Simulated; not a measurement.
**wurtzite AlN (P6_3mc) under hydrostatic pressure**

Cell and atoms are relaxed with PBEsol to each stress (compression positive); bands and masses by r2SCAN with spin-orbit coupling, rigid bands (plane waves, PAW).

```cif
data_Al2N2
_chemical_formula_sum 'Al2 N2'
_space_group_name_H-M_alt 'P63mc'
_space_group_IT_number 186
_space_group_name_Hall 'P 6c -2c'
_cell_length_a 3.11376
_cell_length_b 3.11376
_cell_length_c 4.98368
_cell_angle_alpha 90.000
_cell_angle_beta 90.000
_cell_angle_gamma 120.000
loop_
_atom_site_label
_atom_site_type_symbol
_atom_site_symmetry_multiplicity
_atom_site_Wyckoff_symbol
_atom_site_fract_x
_atom_site_fract_y
_atom_site_fract_z
_atom_site_occupancy
Al1 Al 2 b 0.66667 0.33333 0.49651 1
N1 N 2 b 0.33333 0.66667 0.37849 1
```

```json
[
 {"stress (GPa)": "-13.50", "ln(V/V₀) (%)": "7.85", "gap (eV)": "4.142", "mean mₑ*": "0.28"},
 {"stress (GPa)": "-9.00", "ln(V/V₀) (%)": "4.94", "gap (eV)": "4.392", "mean mₑ*": "0.30"},
 {"stress (GPa)": "-4.50", "ln(V/V₀) (%)": "2.35", "gap (eV)": "4.616", "mean mₑ*": "0.30"},
 {"stress (GPa)": "0", "ln(V/V₀) (%)": "0", "gap (eV)": "4.820", "mean mₑ*": "0.31"},
 {"stress (GPa)": "4.50", "ln(V/V₀) (%)": "-2.16", "gap (eV)": "5.008", "mean mₑ*": "0.32"},
 {"stress (GPa)": "9.00", "ln(V/V₀) (%)": "-4.15", "gap (eV)": "5.183", "mean mₑ*": "0.33"},
 {"stress (GPa)": "18.00", "ln(V/V₀) (%)": "-7.76", "gap (eV)": "5.497", "mean mₑ*": "0.34"}
]
```

 Masses are conductivity masses at 300 K in electron masses, harmonic means over x, y and z.

Question: Estimate the bulk modulus from the two loads next to zero.

Answer: B ≈ −Δp/Δln V = 9.00 GPa/4.51 % = 200 GPa (PBEsol), a mean over this interval.

Question: How fast does the gap move on either side of zero load?

Answer: Under tension, (4.616 − 4.820) eV over -4.50 GPa = 45 meV/GPa, or about -8.7 eV per unit ln V; under compression, (5.008 − 4.820) eV over 4.50 GPa = 42 meV/GPa, or about -8.7 eV per unit ln V. The difference per GPa is real: the slope falls steadily from the largest tension to the largest compression in the table. Per unit ln V the two sides of zero agree, since the crystal stiffens under pressure and each further GPa changes the volume less.

Masses are those of dilute carriers in rigid bands with one relaxation time, without polarons. Third decimals of gaps are kept for the arithmetic. Every relaxation keeps the wurtzite phase (space group P6_3mc under this load), so a transition, a distortion that breaks the symmetry or fracture can't show.
